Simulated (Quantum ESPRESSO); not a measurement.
Troubleshooting Quantum ESPRESSO: a failed run on a (001) slab of Tc (cut from a parent of space group no. 194; 4 atoms in the cell). The aim is a zone-centre phonon calculation with DFT, PBE, plane waves, SSSP 1.1.2 efficiency (PBE) pseudopotentials.

The self-consistent step had converged with these keywords: prefix = pwscf; ecutwfc = 60 Ry; occupations = smearing; smearing = fd; degauss = 0.0073499 Ry; mixing_mode = local-TF; potentials = {Tc: Tc_ONCV_PBE-1.0.oncvpsp.upf}; K_POINTS = automatic 9 9 1 0 0 0; conv_thr = 1e-10 Ry; mixing_beta = 0.3. The next shown step is ph.x.

Input:

```fortran
phonons at the zone centre
&INPUTPH
  prefix = 'calc',
  outdir = './out',
  tr2_ph = 1.0d-14,
  fildyn = 'dyn.G',
/
0.0 0.0 0.0
```

Log, with long lists cut:

```
     Reading xml data from directory:

     ./out/calc.save/
     Message from routine qexsd_readschema :
     xml data file ./out/calc.save/data-file-schema.xml not found

 %%%%%%%%%%%%%%%%%%%%%%%%%%%%%%%%%%%%%%%%%%%%%%%%%%%%%%%%%%%%%%%%%%%%%%%%%%%%%%
     Error in routine read_xml_file (1):
     fatal error reading xml file
 %%%%%%%%%%%%%%%%%%%%%%%%%%%%%%%%%%%%%%%%%%%%%%%%%%%%%%%%%%%%%%%%%%%%%%%%%%%%%%

     stopping ...
```

Task: Read the log: what does the program object to, and what is the fix?

Result: The fault is another prefix in a later step of the chain. A later step finds the saved data by prefix and folder. To fix it, use one prefix throughout. The program stopped in the step ph.x before computing anything there.

On the sound input: the starting cell comes from a database of computed structures (which also holds hypothetical and non-ambient phases and stackings), without a prior relaxation at this level. The slab is cut from that crystal, and its faces are unrelaxed. Its lattice was rescaled in the plane by a random factor within 2.5 % of one. Spin polarisation is off. The two faces of this cut differ, and no dipole correction was used. Forces in this geometry exceed 1 eV/Å.
